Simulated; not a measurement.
## Effect of uniaxial strain ε_xx = −3.00 % on SnSe2

Take SnSe2 in the CdI2 type structure (space group P-3m1, No. 164; a = 3.840 Å, c = 6.007 Å; layered, stacked along the Cartesian z axis) as the base. Axes: x lies along a and z along c of the hexagonal cell.

The change: uniaxial strain ε_xx = −3.00 %, all other strain components held at zero; the atoms relax in the strained cell.

The values are results of DFT with PBE-D3(BJ), PAW potentials and a 420 eV plane-wave cutoff, scalar-relativistic without spin-orbit coupling, not measurements. Γ-centred 10×10×6 mesh, Fermi–Dirac width 0.05 eV.

```csv
quantity,base,changed,shift
volume per atom,25.57 Å³,24.80 Å³,-0.77 Å³
space group,P-3m1 (No. 164),C2/m (No. 12),–
shortest interatomic distance,2.730 Å,2.703 Å,-0.027 Å
energy relative to the base (free energy F),0 meV/atom,+7.9 meV/atom,+7.9 meV/atom
"pressure (mean of the normal stresses, compression positive)",0.00 GPa,1.63 GPa,+1.63 GPa
band gap,0.36 eV,0.32 eV,-0.04 eV
gap character,–,"indirect, Γ–M₂ (29 % along) → k = (0.400, 0, -1/3) in the run's primitive reciprocal basis",–
smallest direct gap,0.82 eV,1.08 eV,+0.26 eV
largest internal atomic displacement,–,0.018 Å,–
"stress (xx, yy, zz, yz, xz, xy; compression positive)",–,"(3.44, 0.88, 0.57, -0.11, 0.00, 0.00) GPa",–
```

Whether these cells are dynamically stable was not tested. Labels are those of the standard path for the cell's own space group.
